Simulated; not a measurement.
Consider WSe$_{2}$ in the 2H-MoS2 type structure (space group P6_3/mmc, No. 194; a = 3.2791 Å, c = 12.7861 Å; layered, stacked along the Cartesian z axis).

Method: PBE-D3(BJ), PAW, 420 eV (no spin-orbit coupling).

Base values:

| Item | Value |
|---|---|
| Smallest direct gap | 1.57 eV |

Perturbation: every lattice vector is shortened by 0.70 %; the atoms relax in the strained cell.

Q: How does this affect the largest internal atomic displacement?

A: The largest internal atomic displacement amounts to 0.018 Å.

Q: Predict the mean deformation potential ΔEg/Δln V of the fundamental gap, which is indirect (from Γ to a point between Γ and K).

A: The mean gap deformation potential ΔEg/Δln V comes out as +2.0 eV: the indirect gap narrows from 0.87 to 0.83 eV on compression.

Q: Predict the new energy relative to the base.

A: The energy goes up by 1.9 meV/atom.

Q: How does this affect the smallest direct gap?

A: The smallest direct gap rises by 0.078 eV to 1.64 eV.

With W present, leaving out spin-orbit coupling can change the band edges. Stability against distortions was not tested.
